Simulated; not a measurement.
# Be2C, response to strain

Consider Be$_{2}$C (space group Fm-3m, No. 225; a = 4.328 Å). Axes: x, y, z lie along the cube axes.

Strains are applied to the cell and any free atomic positions relax.

Method: PBE/PAW, no spin-orbit coupling.

| uniaxial strain ε_zz (%) | band gap (eV) |
|---|---|
| 0 | 1.17 |
| 0.5 | 1.13 |
| 1 | 1.09 |
| 1.5 | 1.06 |
| 2 | 1.02 |
| 2.5 | ? |
| 3 | 0.94 |

Task: Fit E_g = E₀ + Dε (ε in %) to the rows shown and predict the withheld row.

Result: Least squares on the printed values gives E₀ = 1.17 eV, D = -75.7 meV per % of strain (largest residual 0.00 eV); this predicts 0.98 eV, and the run gives 0.98 eV, in agreement.

No phonon test of stability was made.
